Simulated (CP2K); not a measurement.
## CP2K run on Al2ZnTe4 (I-4, 7 atoms in the cell): self-consistent single point

Computed with PBEsol, GPW, DZVP-MOLOPT-SR-GTH basis, GTH-PBE potentials (GTH_POTENTIALS) run with CP2K.

This input was run:

```
&GLOBAL
  PROJECT scf
  RUN_TYPE ENERGY_FORCE
  PRINT_LEVEL MEDIUM
&END GLOBAL
&FORCE_EVAL
  METHOD Quickstep
  STRESS_TENSOR ANALYTICAL
  &DFT
    BASIS_SET_FILE_NAME BASIS_MOLOPT
    POTENTIAL_FILE_NAME GTH_POTENTIALS
    &QS
      METHOD GPW
      EPS_DEFAULT 1E-10
    &END QS
    &MGRID
      CUTOFF 600
      REL_CUTOFF 50
      NGRIDS 5
    &END MGRID
    &SCF
      SCF_GUESS ATOMIC
      EPS_SCF 1E-6
      MAX_SCF 100
      ADDED_MOS 8
      &DIAGONALIZATION
        ALGORITHM STANDARD
      &END DIAGONALIZATION
      &MIXING
        METHOD BROYDEN_MIXING
        ALPHA 0.2
        NBUFFER 12
        BETA 1
      &END MIXING
    &END SCF
    &KPOINTS
      SCHEME MONKHORST-PACK 3 3 3
    &END KPOINTS
    &XC
      &XC_FUNCTIONAL
        &PBE
          PARAMETRIZATION PBESOL
        &END PBE
      &END XC_FUNCTIONAL
    &END XC
    &PRINT
      &MO
        EIGENVALUES T
        OCCUPATION_NUMBERS T
        NDIGITS 8
        FILENAME mo
        &EACH
          QS_SCF 0
        &END EACH
        ADD_LAST NUMERIC
      &END MO
      &MULLIKEN ON
      &END MULLIKEN
    &END PRINT
  &END DFT
  &SUBSYS
    &CELL
      A 7.43021100 0.00000000 0.00000000
      B 2.38817300 7.03595500 0.00000000
      C -4.90919200 -3.51797800 4.32801400
      PERIODIC XYZ
    &END CELL
    &COORD
      Al       1.19408650     3.51797725     2.16400700
      Al       4.90919200     3.51797750     0.00000000
      Zn       0.00000000     0.00000000     0.00000000
      Te       4.86313559     0.84702343     0.09950104
      Te       6.14627862     4.52689802     2.14422798
      Te      -2.54403329     0.81486864     4.22851296
      Te       1.35300308     0.84716391     2.18378602
    &END COORD
    &KIND Al
      BASIS_SET DZVP-MOLOPT-SR-GTH
      POTENTIAL GTH-PBE-q3
    &END KIND
    &KIND Zn
      BASIS_SET DZVP-MOLOPT-SR-GTH
      POTENTIAL GTH-PBE-q12
    &END KIND
    &KIND Te
      BASIS_SET DZVP-MOLOPT-SR-GTH
      POTENTIAL GTH-PBE-q6
    &END KIND
  &END SUBSYS
  &PRINT
    &FORCES ON
    &END FORCES
    &STRESS_TENSOR ON
    &END STRESS_TENSOR
  &END PRINT
&END FORCE_EVAL
```

The program printed (abridged):

```
 GLOBAL| Method name                                                        CP2K
 GLOBAL| Project name                                                        scf
 GLOBAL| Run type                                                   ENERGY_FORCE

 CELL| Volume [angstrom^3]:                                           226.262644
 CELL| Vector a [angstrom]:       7.430     0.000     0.000   |a| =     7.430211
 CELL| Vector b [angstrom]:       2.388     7.036     0.000   |b| =     7.430211
 CELL| Vector c [angstrom]:      -4.909    -3.518     4.328   |c| =     7.430211
 CELL| Angle (b,c), alpha [degree]:                                   131.353813
 CELL| Angle (a,c), beta  [degree]:                                   131.353808
 CELL| Angle (a,b), gamma [degree]:                                    71.251547
 CELL| Numerically orthorhombic:                                              NO
 CELL| Periodicity                                                           XYZ

 DFT| Spin restricted Kohn-Sham (RKS) calculation                            RKS
 DFT| Multiplicity                                                             1
 DFT| Number of spin states                                                    1
 DFT| Charge                                                                   0
 DFT| XC density smoothing                                                  NONE
 DFT| XC derivatives                                                          PW

 QS| Method:                                                                 GPW
 QS| Density plane wave grid type                        NON-SPHERICAL FULLSPACE
 QS| Number of grid levels:                                                    5
 QS| Density cutoff [a.u.]:                                                300.0
 QS| Multi grid cutoff [a.u.]: 1) grid level                               300.0
   [... lines left out ...]
 BRILLOUIN| Wavefunction type                                            COMPLEX
 BRILLOUIN| List of Kpoints [2 Pi/Bohr]                                       14
 BRILLOUIN| Number           Weight            X              Y              Z
 BRILLOUIN|     1           0.07407       -0.33333       -0.33333       -0.33333
 BRILLOUIN|     2           0.07407       -0.33333       -0.33333        0.00000
 BRILLOUIN|     3           0.07407       -0.33333       -0.33333        0.33333
   [... 11 lines left out ...]
 *******************************************************************************

 Extrapolation method: initial_guess

 Re-scaling the density matrix to get the right number of electrons
                  # Electrons              Trace(P)               Scaling factor
                           42                42.000                        1.000

 Number of electrons:                                                         42
 Number of occupied orbitals:                                                 21
 Number of molecular orbitals:                                                29

 Number of orbital functions:                                                103
 Number of independent orbital functions:                                    103
 SCF WAVEFUNCTION OPTIMIZATION

  Step     Update method      Time    Convergence         Total energy    Change
     1 NoMix/Diag. 0.20E+00      -     1.49296660       -97.3791348302 -9.74E+01
     2 Broy./Diag. 0.20E+00      -     0.03472642       -97.6552327402 -2.76E-01
     3 Broy./Diag. 0.20E+00      -     0.10041431       -97.3320274996  3.23E-01
     4 Broy./Diag. 0.20E+00      -     0.03711409       -97.1360858053  1.96E-01
     5 Broy./Diag. 0.20E+00      -     0.00737001       -97.2103461401 -7.43E-02
     6 Broy./Diag. 0.20E+00      -     0.00404241       -97.2280381861 -1.77E-02
     7 Broy./Diag. 0.20E+00      -     0.00175839       -97.2089680876  1.91E-02
   [... 4 lines left out ...]
    12 Broy./Diag. 0.20E+00      -     0.00001033       -97.2055629068  2.60E-04
    13 Broy./Diag. 0.20E+00      -     0.00001586       -97.2054502381  1.13E-04
    14 Broy./Diag. 0.20E+00      -     0.00000202       -97.2054121733  3.81E-05
    15 Broy./Diag. 0.20E+00      -     0.00000243       -97.2053683651  4.38E-05
    16 Broy./Diag. 0.20E+00      -     0.00000022       -97.2053630793  5.29E-06
  *** SCF run converged in    16 steps ***

  Electronic density on regular grids:        -41.9999999775        0.0000000225
  Core density on regular grids:               41.9999999906       -0.0000000094
  Total charge density on r-space grids:        0.0000000131
  Total charge density g-space grids:           0.0000000131

  Overlap energy of the core charge distribution:               0.00000000176860
  Self energy of the core charge distribution:               -161.58043367181011
  Core Hamiltonian energy:                                     41.83771845049979
  Hartree energy:                                              40.02751935807623
  Exchange-correlation energy:                                -17.49016721781958

  Total energy:                                               -97.20536307928508

                     Mulliken Population Analysis

 #  Atom  Element  Kind  Atomic population                           Net charge
       1     Al       1          2.997934                              0.002066
       2     Al       1          2.974435                              0.025565
       3     Zn       2         12.288333                             -0.288333
       4     Te       3          5.934824                              0.065176
       5     Te       3          5.934824                              0.065176
       6     Te       3          5.934824                              0.065176
       7     Te       3          5.934824                              0.065176
 # Total charge                             42.000000                 -0.000000

 ENERGY| Total FORCE_EVAL ( QS ) energy [hartree]            -97.205372249119605

 FORCES| Atomic forces [hartree/bohr]
 FORCES|   Atom     x               y               z               |f|
 FORCES|      1  1.49076551E-08 -1.52291171E-08 -9.56263272E-09   2.33582562E-08
 FORCES|      2  1.78380633E-08 -2.94846404E-09 -6.04299936E-09   1.90632575E-08
 FORCES|      3  4.23376464E-09  1.51262405E-08 -3.85962534E-08   4.16701175E-08
 FORCES|      4  5.12848340E-05 -1.27916492E-03  1.07399683E-03   1.67103627E-03
 FORCES|      5 -5.38634069E-05  1.28274503E-03  1.06967980E-03   1.67109274E-03
 FORCES|      6 -1.19483654E-03  4.59744822E-04 -1.07402268E-03   1.67108479E-03
 FORCES|      7  1.19737528E-03 -4.63286289E-04 -1.06960103E-03   1.67104402E-03
 FORCES| Sum    -2.85679549E-09  3.55957437E-08 -1.28731583E-09
 FORCES| Total atomic force                                       3.57333938E-08

 STRESS| Analytical stress tensor [bar]
 STRESS|                        x                   y                   z
 STRESS|      x       -1.48674533228E+04  -4.98695394446E+02  -1.15556357616E-01
 STRESS|      y       -4.98695394446E+02  -1.45288150480E+04  -5.17673812259E-02
 STRESS|      z       -1.15556357616E-01  -5.17673812259E-02  -1.41715946772E+04
 STRESS| 1/3 Trace                                            -1.45226210160E+04
```

The run converged in 16 iterations.

The starting cell comes from a database of computed structures (which also holds hypothetical and non-ambient phases and stackings), without a prior relaxation at this level. Its lattice was rescaled by a random factor within 2.5 % of one. Values carry the incompleteness of an atom-centred basis. The potentials were made for another functional than the one used.

Cost on one core of a shared machine: roughly 3 min.
